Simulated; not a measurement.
The parent structure is SrTe in the rock salt structure (space group Fm-3m, No. 225; a = 6.607 Å). Axes: x, y, z lie along the cube axes.

Level of theory: PBEsol, no spin-orbit coupling.

Before the change:

* **Band gap**: 1.57 eV
* **Smallest direct gap**: 2.33 eV

One thing is altered: the cell is compressed by 2.50 % along z with no lateral relaxation; the atoms relax in the strained cell.

Q: Estimate the effect on the stress, band gap and smallest direct gap.

A: The stress (xx, yy, zz, yz, xz, xy; compression positive) amounts to (0.27, 0.27, 2.54, 0.00, 0.00, 0.00) GPa; the band gap falls by 0.11 eV (1.57 eV → 1.46 eV); the smallest direct gap decreases by 0.09 eV to 2.24 eV.

With Te present, leaving out spin-orbit coupling can change the band edges. No phonon test of stability was made.
